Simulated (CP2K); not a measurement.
CP2K run on LiBeSb (P6_3mc, 6 atoms in the cell): self-consistent single point

Method of the run: LDA (Pade form), GPW, DZVP-MOLOPT-SR-GTH basis, GTH-PADE potentials (GTH_POTENTIALS) (CP2K).

This input was run:

```
&GLOBAL
  PROJECT scf
  RUN_TYPE ENERGY_FORCE
  PRINT_LEVEL MEDIUM
&END GLOBAL
&FORCE_EVAL
  METHOD Quickstep
  STRESS_TENSOR ANALYTICAL
  &DFT
    BASIS_SET_FILE_NAME BASIS_MOLOPT
    POTENTIAL_FILE_NAME GTH_POTENTIALS
    &QS
      METHOD GPW
      EPS_DEFAULT 1E-11
    &END QS
    &MGRID
      CUTOFF 600
      REL_CUTOFF 50
      NGRIDS 5
    &END MGRID
    &SCF
      SCF_GUESS ATOMIC
      EPS_SCF 1E-7
      MAX_SCF 100
      ADDED_MOS 5
      &DIAGONALIZATION
        ALGORITHM STANDARD
      &END DIAGONALIZATION
      &MIXING
        METHOD BROYDEN_MIXING
        ALPHA 0.4
        NBUFFER 12
        BETA 1.5
      &END MIXING
      &SMEAR ON
        METHOD FERMI_DIRAC
        ELECTRONIC_TEMPERATURE [K] 580.23
      &END SMEAR
    &END SCF
    &KPOINTS
      SCHEME MONKHORST-PACK 9 9 5
    &END KPOINTS
    &XC
      &XC_FUNCTIONAL PADE
      &END XC_FUNCTIONAL
    &END XC
    &PRINT
      &MO
        EIGENVALUES T
        OCCUPATION_NUMBERS T
        NDIGITS 8
        FILENAME mo
        &EACH
          QS_SCF 0
        &END EACH
        ADD_LAST NUMERIC
      &END MO
      &MULLIKEN ON
      &END MULLIKEN
    &END PRINT
  &END DFT
  &SUBSYS
    &CELL
      ABC 4.17243000 4.17242967 6.78079000
      ALPHA_BETA_GAMMA 90.00000000 90.00000000 120.00000258
      PERIODIC XYZ
    &END CELL
    &COORD
      SCALED
      Li       0.00000000     0.00000000     0.65260000
      Li       0.00000000     0.00000000     0.15260000
      Be       0.66666700     0.33333300     0.50723000
      Be       0.33333300     0.66666700     0.00723000
      Sb       0.66666700     0.33333300     0.89018000
      Sb       0.33333300     0.66666700     0.39018000
    &END COORD
    &KIND Li
      BASIS_SET DZVP-MOLOPT-SR-GTH
      POTENTIAL GTH-PADE-q3
    &END KIND
    &KIND Be
      BASIS_SET DZVP-MOLOPT-SR-GTH
      POTENTIAL GTH-PADE-q4
    &END KIND
    &KIND Sb
      BASIS_SET DZVP-MOLOPT-SR-GTH
      POTENTIAL GTH-PADE-q5
    &END KIND
  &END SUBSYS
  &PRINT
    &FORCES ON
    &END FORCES
    &STRESS_TENSOR ON
    &END STRESS_TENSOR
  &END PRINT
&END FORCE_EVAL
```

Output (repeated stretches shortened):

```
 GLOBAL| Method name                                                        CP2K
 GLOBAL| Project name                                                        scf
 GLOBAL| Run type                                                   ENERGY_FORCE

 CELL| Volume [angstrom^3]:                                           102.232504
 CELL| Vector a [angstrom]:       4.172     0.000     0.000   |a| =     4.172430
 CELL| Vector b [angstrom]:      -2.086     3.613     0.000   |b| =     4.172430
 CELL| Vector c [angstrom]:       0.000     0.000     6.781   |c| =     6.780790
 CELL| Angle (b,c), alpha [degree]:                                    90.000000
 CELL| Angle (a,c), beta  [degree]:                                    90.000000
 CELL| Angle (a,b), gamma [degree]:                                   120.000003
 CELL| Numerically orthorhombic:                                              NO
 CELL| Periodicity                                                           XYZ

 DFT| Spin restricted Kohn-Sham (RKS) calculation                            RKS
 DFT| Multiplicity                                                             1
 DFT| Number of spin states                                                    1
 DFT| Charge                                                                   0
 DFT| XC density smoothing                                                  NONE
 DFT| XC derivatives                                                          PW

 QS| Method:                                                                 GPW
 QS| Density plane wave grid type                        NON-SPHERICAL FULLSPACE
 QS| Number of grid levels:                                                    5
 QS| Density cutoff [a.u.]:                                                300.0
 QS| Multi grid cutoff [a.u.]: 1) grid level                               300.0
   [... lines left out ...]
 BRILLOUIN| Wavefunction type                                            COMPLEX
 BRILLOUIN| List of Kpoints [2 Pi/Bohr]                                      203
 BRILLOUIN| Number           Weight            X              Y              Z
 BRILLOUIN|     1           0.00494       -0.44444       -0.44444       -0.40000
 BRILLOUIN|     2           0.00494       -0.44444       -0.44444       -0.20000
 BRILLOUIN|     3           0.00494       -0.44444       -0.44444        0.00000
   [... 200 lines left out ...]
 *******************************************************************************

 Extrapolation method: initial_guess

 Re-scaling the density matrix to get the right number of electrons
                  # Electrons              Trace(P)               Scaling factor
                           24                24.000                        1.000

 Number of electrons:                                                         24
 Number of occupied orbitals:                                                 12
 Number of molecular orbitals:                                                17

 Number of orbital functions:                                                 50
 Number of independent orbital functions:                                     50
 SCF WAVEFUNCTION OPTIMIZATION

  Step     Update method      Time    Convergence         Total energy    Change
     1 NoMix/Diag. 0.40E+00      -     1.32485235       -55.6505642415 -5.57E+01
     2 Broy./Diag. 0.40E+00      -     0.01707371       -55.0836596965  5.67E-01
     3 Broy./Diag. 0.40E+00      -     0.04747107       -54.9691914481  1.14E-01
     4 Broy./Diag. 0.40E+00      -     0.01270757       -54.9866211077 -1.74E-02
     5 Broy./Diag. 0.40E+00      -     0.01014069       -54.9997509562 -1.31E-02
     6 Broy./Diag. 0.40E+00      -     0.00815951       -55.0173479258 -1.76E-02
     7 Broy./Diag. 0.40E+00      -     0.00147968       -55.0230390542 -5.69E-03
   [... 6 lines left out ...]
    14 Broy./Diag. 0.40E+00      -     0.00000106       -55.0258073891  3.47E-06
    15 Broy./Diag. 0.40E+00      -     0.00000065       -55.0258089227 -1.53E-06
    16 Broy./Diag. 0.40E+00      -     0.00000021       -55.0258096183 -6.96E-07
    17 Broy./Diag. 0.40E+00      -     0.00000028       -55.0258102517 -6.33E-07
    18 Broy./Diag. 0.40E+00      -     0.00000002       -55.0258104532 -2.01E-07
  *** SCF run converged in    18 steps ***

  Electronic density on regular grids:        -23.9999999998        0.0000000002
  Core density on regular grids:               23.9999999995       -0.0000000005
  Total charge density on r-space grids:       -0.0000000003
  Total charge density g-space grids:          -0.0000000003

  Overlap energy of the core charge distribution:               0.00000000003082
  Self energy of the core charge distribution:                -64.37609110578978
  Core Hamiltonian energy:                                      6.40605437745889
  Hartree energy:                                              14.59159871261228
  Exchange-correlation energy:                                -11.64737240891179
  Electronic entropic energy:                                  -0.00000002855183
  Fermi energy:                                                 0.19267128560990

  Total energy:                                               -55.02581045315141
  Total energy (extrapolated to T->0):                        -55.02581043887550

                     Mulliken Population Analysis

 #  Atom  Element  Kind  Atomic population                           Net charge
       1     Li       1          3.204238                             -0.204238
       2     Li       1          3.204237                             -0.204237
       3     Be       2          3.987270                              0.012730
       4     Be       2          3.987271                              0.012729
       5     Sb       3          4.808495                              0.191505
       6     Sb       3          4.808490                              0.191510
 # Total charge                             24.000000                 -0.000000

 ENERGY| Total FORCE_EVAL ( QS ) energy [hartree]            -55.025810521900446

 FORCES| Atomic forces [hartree/bohr]
 FORCES|   Atom     x               y               z               |f|
 FORCES|      1  4.24788429E-08 -2.19810224E-08  5.02095489E-04   5.02095491E-04
 FORCES|      2 -4.24788809E-08  2.23597250E-08  5.02085456E-04   5.02085458E-04
 FORCES|      3 -3.66490222E-07  2.13832616E-07 -5.44875313E-04   5.44875479E-04
 FORCES|      4  3.66490040E-07 -2.13321373E-07 -5.44874659E-04   5.44874824E-04
 FORCES|      5 -3.81578651E-07  2.21499975E-07  3.80647782E-05   3.80673351E-05
 FORCES|      6  3.81578872E-07 -2.22389918E-07  3.80596806E-05   3.80622431E-05
 FORCES| Sum     1.33111614E-15  3.07380300E-15 -9.44456882E-06
 FORCES| Total atomic force                                       9.44456882E-06

 STRESS| Analytical stress tensor [bar]
 STRESS|                        x                   y                   z
 STRESS|      x       -3.10000134852E+04  -9.32077609353E-02  -2.84291268196E-07
 STRESS|      y       -9.32077609353E-02  -3.10000516415E+04   2.83090244539E-03
 STRESS|      z       -2.84291268196E-07   2.83090244539E-03  -3.02343994137E+04
 STRESS| 1/3 Trace                                            -3.07448215134E+04
```

The run converged in 18 iterations.

The starting cell comes from a database of computed structures (which also holds hypothetical and non-ambient phases and stackings), without a prior relaxation at this level. Values carry the incompleteness of an atom-centred basis. The Mulliken charges (Li negative, Sb positive) run against electronegativity: they come from how the analysis shares out overlapping basis functions, and don't show the real direction of charge transfer. With a pressure of about -3 GPa the cell is away from its equilibrium volume at this level.

Cost on one core of a shared machine: roughly 60 s.
